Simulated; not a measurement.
Input:

Host crystal: corundum, with a band gap (PBE, scalar-relativistic without spin-orbit coupling).

End structure of Br on the 1x1 (0001) surface of corundum (cut with top plane Al), one in a 1x1 cell, started at the site 'hollow Al-O-O-O over O at depth 2.3 Å #2':

```xyz
21
Lattice="4.8088 0.0000 0.0000 -2.4044 4.1645 0.0000 0.0000 0.0000 27.5000" Properties=species:S:1:pos:R:3 pbc="T T T"
Al     2.4044     1.3882    10.3794
O      1.5165     2.8397    10.4714
O     -0.8131     4.0580    10.4714
O     -0.7034     1.4313    10.4714
Al     0.0000     0.0000    11.3378
Al     0.0000     2.7763    11.6260
O      0.7586     1.2920    12.6382
O     -1.6648     2.8615    12.6382
O      3.3105     0.0110    12.6382
Al     2.4040     1.3882    13.5369
Al    -0.0003     0.0002    13.9909
O      3.8902     1.3946    14.8417
O      1.6553     2.6724    14.8416
O      1.6663     0.0981    14.8416
Al    -0.0007     2.7766    15.8673
Al     2.4039     1.3887    16.1542
O      0.7608     4.1206    16.9879
O      0.7828     1.4451    16.9877
O     -1.5449     2.7639    16.9882
Al    -0.0006     0.0002    17.6373
Br    -0.0002    -0.0001    19.9747
```

Set-up: 21 atoms, 6.7 Å thick at the start under the adsorbate (thin: gaps and levels are the slab's own); mesh 6x6x1; 0.01 eV smearing; dipole correction on; single point; no symmetry held, on the structure that PBE left; spin-polarised, ending with about 1.0 μB a cell, a value that depends on the mesh; orders that need a larger cell were not tried, no spin-orbit, no U, no dispersion correction. The slab shows no gap over 0.04 eV on its mesh. The program's check for a lower electronic state was not made. At the end it is bonded to Al. In PBE it is, or lies within 0.03 eV of, the lowest of the starts that converged; the order may differ at this level.

A negative adsorption energy means that the adsorbate is more stable on the surface than in its reference.

Question: Estimate the work function of the top face that r2SCAN, at the PBE geometry returns for this input.

Answer: 7.79 eV

Question: What change of the step from the bottom to the top vacuum level, against the clean slab does r2SCAN, at the PBE geometry give?

Answer: 1.15 eV

Question: Give the adsorption energy against ½ Br2(g) at the same level at the level r2SCAN, at the PBE geometry.

Answer: 0.34 kcal/mol
